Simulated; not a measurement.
Input:

```
CELL_PARAMETERS angstrom
      3.60482     0.00000     0.00000
      0.00000     3.60482     0.00000
      0.00000     0.00000     5.26502
ATOMIC_POSITIONS crystal
  Hf 0.00000 0.00000 0.00000
  Hf 0.50000 0.50000 0.50000
  O  0.00000 0.50000 0.25001
  O  0.00000 0.50000 0.75001
  O  0.50000 0.00000 0.24999
  O  0.50000 0.00000 0.74999
```

No spin polarisation.

Electron doping at 2.0×10^22 cm⁻³ (1.37 per cell), with a uniform compensating background at fixed cell and a 300 K Fermi–Dirac width.

Level of theory: DFT with PBE, PAW potentials and a 420 eV plane-wave cutoff, no SOC, earlier PAW set. Settings: 13×13×9 k-points, 0.0259 eV Fermi–Dirac smearing.

Task: Predict the Fermi level from band edge and gap between the host's bands.

Result: The Fermi level relative to the doped band's edge (positive inside the band; to 0.05 eV) comes out as +0.70 eV and the gap between the host's bands is 3.51 eV.

Charged cell with a jellium background: band edges are those of the host's band count, energies are not comparable with the neutral cell, and many-body gap narrowing is missing. With Hf present, leaving out spin-orbit coupling can change the band edges. Whether these cells are dynamically stable was not tested. The cell was made from HfO2 (space group P4_2/nmc, No. 137) by this change: electrons 2.0×10^22 cm⁻³. This is not the structure that HfO2 has at room temperature and ambient pressure.
